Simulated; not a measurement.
LiNbO3 (R3c) under hydrostatic pressure: hole mass along z by PBEsol, rigid bands (plane waves, PAW, scalar-relativistic). The z axis is the threefold axis of the crystal. The k-mesh is 6 × 6 × 6 at -2 and 0 GPa, and 8 × 8 × 8 at 5 and 15 GPa. The unloaded cell:

```cif
data_Li2Nb2O6
_chemical_formula_sum 'Li2 Nb2 O6'
_space_group_name_H-M_alt 'P 1'
_space_group_IT_number 1
_cell_length_a 5.47945
_cell_length_b 5.47945
_cell_length_c 5.47945
_cell_angle_alpha 55.876
_cell_angle_beta 55.876
_cell_angle_gamma 55.876
loop_
_space_group_symop_operation_xyz
  'x, y, z'
loop_
_atom_site_label
_atom_site_type_symbol
_atom_site_fract_x
_atom_site_fract_y
_atom_site_fract_z
_atom_site_occupancy
Li1 Li 0.28077 0.28077 0.28077 1
Li2 Li 0.78077 0.78077 0.78077 1
Nb1 Nb 0.99840 0.99840 0.99840 1
Nb2 Nb 0.49840 0.49840 0.49840 1
O1 O 0.10932 0.35999 0.71862 1
O2 O 0.71862 0.10932 0.35999 1
O3 O 0.35999 0.71862 0.10932 1
O4 O 0.21862 0.85999 0.60932 1
O5 O 0.85999 0.60932 0.21862 1
O6 O 0.60932 0.21862 0.85999 1
```

```
hydrostatic pressure (GPa)  volume per atom (Å³)  hole mass along z (mₑ)
--------------------------  --------------------  ----------------------
-2                                         10.72                    5.20
0                                          10.52                    4.84
5                                          10.11                    4.22
15                                          9.48                       ?
```

Problem. Fit a straight line to ln(hole mass along z) against the load over the rows given, and predict the row at 15 GPa.

Solution. The means are x̄ = 1.000 GPa and ȳ = 1.5551; Σ(x − x̄)(y − ȳ) = -0.7636 and Σ(x − x̄)² = 26.00, so the slope is -2.94 % per GPa, and the rows given lie within 0.76 % of the line. At 15 GPa the line gives 3.14 mₑ; the calculation gives 3.46 mₑ, 9.3 % from it, so the line does not carry over to this load. The change of k-mesh between the rows may account for part of the difference, and a bend in the trend for the rest.

Masses are for dilute carriers at 300 K, harmonic means over directions unless an axis is named. Spin-orbit coupling is left out. Stresses and pressures are the targets of the relaxation. The structure type is held at every load. Geometry: cell and atoms relaxed with PBEsol.
